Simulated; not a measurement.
Nb: tensor shear ε_xy = +0.86 %

The parent structure is Nb in the bcc (W type) structure (space group Im-3m, No. 229; a = 3.311 Å; relaxed with 0.1 eV smearing). Axes: x, y, z lie along the cube axes.

Perturbation: a pure shear with ε_xy = ε_yx = 0.0086, atoms relaxed at fixed cell.

The values are results of PBE (plane waves to 420 eV, PAW, no SOC), not measurements. k-mesh 28×28×28 (Γ-centred); smearing 0.1 eV (Fermi–Dirac).

The volume per atom remains 18.16 Å³ and the space group becomes Fmmm (No. 69) (base: Im-3m (No. 229)). The shortest interatomic distance falls by 0.0164 Å, from 2.868 Å to 2.851 Å and the energy stays essentially unchanged. The pressure (mean of the normal stresses, compression positive) remains 0.0 GPa and the band gap remains zero. The stress (xx, yy, zz, yz, xz, xy; compression positive) comes out as (0.0, 0.0, 0.0, 0.0, 0.0, -0.3) GPa.

Final structure:

```yaml
crystal:
  lattice:
    - [-1.64150, 1.64150, 1.65574]
    - [1.64150, -1.64150, 1.65574]
    - [1.66998, 1.66998, -1.65574]
  atoms:
    - { symbol: Nb, position: [0.00000, 0.00000, 0.00000] }
```

The cells carry an imposed strain or load. No phonon test of stability was made. The final runs are not spin-polarised.

The program is a quantum-chemistry and plane-wave code.
